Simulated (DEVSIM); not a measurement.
illuminated In0.49Ga0.51P p-on-n cell, one wavelength

System: illuminated In0.49Ga0.51P p-on-n cell, one wavelength, at 300 K.

```
layer (left to right)       material  thickness (μm)  Nd (cm⁻³)  Na (cm⁻³)   τn (s)   τp (s)  absorption coefficient (cm⁻¹)
---------------------  -------------  --------------  ---------  ---------  -------  -------  -----------------------------
1                      In0.49Ga0.51P          0.0900          -     1.4e18  3.1e-11  3.4e-11                          13000
2                      In0.49Ga0.51P            7.30     7.5e15          -   1.1e-9   1.1e-9                          13000
```

Left contact: ohmic, minority electron recombination velocity 5e5 cm/s. Right contact: ohmic, minority hole recombination velocity 30 cm/s. Voltage is applied to the left contact. Recombination: SRH at mid-gap, radiative, Auger. Light enters at the left, 6.1e17 photons cm⁻² s⁻¹, one pass, no reflection. Mobility is constant in doping.

The device is made up for the run: typed textbook-type constants, with dimensions and the other settings drawn at random. Values at 300 K.

```csv
parameter,In0.49Ga0.51P
gap (eV),1.89
affinity (eV),4
permittivity,11.8
Nc (cm⁻³),9e17
Nv (cm⁻³),1.3e19
μn (cm²/Vs),1500
μp (cm²/Vs),80
B (cm³/s),1e-10
Cn (cm⁶/s),3e-30
Cp (cm⁶/s),3e-30
```

Simulated with DEVSIM: 1D drift-diffusion, Boltzmann statistics, complete ionisation; no tunnelling, impact ionisation, image-force lowering or self-heating.

```
Property                                                   Value
---------------------------------------------------  -----------
Potential step across the device at zero bias            1.709 V
Largest field in the device at zero bias              82000 V/cm
Dark forward voltage at 1 A/cm²                          1.454 V
Dark forward voltage at 100 A/cm²                        1.644 V
Short-circuit current                                69.3 mA/cm²
Open-circuit voltage                                     1.350 V
Fill factor                                                 0.72
Largest power                                        67.7 mW/cm²
Share of generated pairs collected at short circuit        0.709
```

Current under light (generator sign):

```tsv
V (V)	J (mA/cm²)
0.00	69.3
0.24	67.8
0.48	66.0
0.72	64.0
0.96	61.4
1.20	56.4
1.22	55.1
1.24	53.3
1.26	50.6
1.28	46.6
1.30	40.2
1.32	30.0
1.34	13.1
1.36	-15.3
```

Dark reverse current:

```tsv
V (V)	J (A/cm²)
-0.04	-5.1e-14
-0.10	-1.0e-13
-0.20	-1.8e-13
-0.30	-2.4e-13
-0.40	-3.1e-13
-0.60	-4.3e-13
-0.80	-5.5e-13
-1.00	-6.5e-13
-1.30	-8.0e-13
-1.60	-9.4e-13
-2.00	-1.1e-12
```
